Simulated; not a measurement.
The reference is GaAs in the zinc blende structure (space group F-43m, No. 216).

```xyz
2
Lattice="0.0000 2.8334 2.8334 2.8334 0.0000 2.8334 2.8334 2.8334 0.0000" Properties=species:S:1:pos:R:3 pbc="T T T"
As     4.2500     4.2500     4.2500
Ga     0.0000     0.0000     0.0000
```

The other end (x = 1) is InAs in the zinc blende structure (space group F-43m, No. 216): 28.50 Å³/atom, gap 0.08 eV.

The values are results of r2SCAN (PAW; 500 eV plane waves; scalar-relativistic without spin-orbit coupling), not measurements.

Before the change:

```
Quantity                            Result
---------------------  -------------------
Valence-band top at Γ  0.00, 0.00, 0.00 eV
Volume per atom                   22.75 Å³
```

The change: a fraction x = 0.5 of the Ga sites is given to In, ordered in a cell of 4 atoms (starting symmetry P-4m2) and fully relaxed.

Starting cell:

```
CELL_PARAMETERS angstrom
      0.00000    -2.94814    -2.94814
      0.00000    -2.94814     2.94814
     -5.89627     0.00000     0.00000
ATOMIC_POSITIONS crystal
  As 0.50000 0.00000 0.25000
  As 0.00000 0.50000 0.75000
  In 0.00000 0.00000 0.00000
  Ga 0.50000 0.50000 0.50000
```

Task: Estimate the effect on the mixing energy.

Result: The mixing energy is +0.02 eV/atom (to 0.01 eV only: unlike meshes or grids).

Task: What happens to the valence-band top at Γ?

Result: The valence-band top at Γ (three highest levels, from the VBM) changes from 0.00, 0.00, 0.00 eV to 0.00, 0.00, -0.17 eV.

Task: What happens to the volume per atom?

Result: The volume per atom rises by 2.786 Å³, from 22.75 Å³ to 25.53 Å³.

Task: How does this affect the mean first-shell distances?

Result: The mean first-shell distances is Ga–As 2.484 Å (end compound 2.454 Å), In–As 2.620 Å (end compound 2.645 Å).

Each cell is one ordered arrangement of few atoms, which overstates ordering effects compared with a random alloy. Whether these cells are dynamically stable was not tested. A zero or small gap of InGaAs2 and InAs can be the functional's error rather than a property of the material.
